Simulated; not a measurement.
S interstitial in zinc-blende ZnS (the name describes the start): one set of geometries, relaxed with PBE, evaluated (PAW, plane waves to 420 eV, 500 eV under r2SCAN) with PBE, r2SCAN.

Set-up: 64-site cell; 2×2×2 shifted k-points; start: void with 4S nearest; charged states image-corrected; not converged in cell size; relaxed from one start, so a lower configuration may exist; flagged in the runs: a strain field that reaches the edge of the cell.

```csv
quantity,PBE,r2SCAN
host gap (eV),2.01,___
ε(+1/0) above the VBM (eV),0.21,___
"ε(0/−1) above the VBM (eV), not thermodynamic with PBE",3.02,not settled
"ε(−1/−2) above the VBM (eV), not thermodynamic with PBE",1.85,not settled
largest moment on one atom at charge +1 (μB),0.19,___
neutral formation energy against S8 molecule in a box (eV),2.38,___
```

Task: Given the lower rungs, what does r2SCAN give?

Result: 
- host gap (eV), r2SCAN: 2.56
- ε(+1/0) above the VBM (eV), r2SCAN: 0.32
- largest moment on one atom at charge +1 (μB), r2SCAN: 0.21
- neutral formation energy against S8 molecule in a box (eV), r2SCAN: 2.18

The program is a code for electronic structure.
